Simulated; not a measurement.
A slab of composition MoP (16 atoms a cell, 20.5 Å from the lowest to the highest atom), built from the crystal MoP of space group 187, at the in-plane lattice given

Computed with PBE (plane waves to 420 eV, PAW).

Slab: 16 atoms; k 9x9x1, smearing 0.1 eV, dipole-corrected; all atoms relaxed; symmetry of the start imposed; no spin, no spin-orbit, no U.

End structure:

```xyz
16
Lattice="3.2348 0.0000 0.0000 0.0000 3.1823 0.0000 0.0000 0.0000 38.0000" Properties=species:S:1:pos:R:3 pbc="T T T"
Mo     1.7490     0.0000     8.1633
P      0.1316     1.5911     8.8210
Mo     0.1316     0.0000    10.7247
P      1.7490     1.5911    11.6910
Mo     1.7490     0.0000    13.5828
P      0.1316     1.5911    14.5095
Mo     0.1316     0.0000    16.3828
P      1.7490     1.5911    17.3233
Mo     1.7490     0.0000    19.1979
P      0.1316     1.5911    20.1386
Mo     0.1316     0.0000    22.0122
P      1.7490     1.5911    22.9563
Mo     1.7490     0.0000    24.8287
P      0.1316     1.5911    25.7699
Mo     0.1316     0.0000    27.5954
P      1.7490     1.5911    28.6505
```

The work function of the top face is 5.29 eV and the energy released by relaxation is 0.31 eV. The cost comes out as very roughly 6 core-minutes.
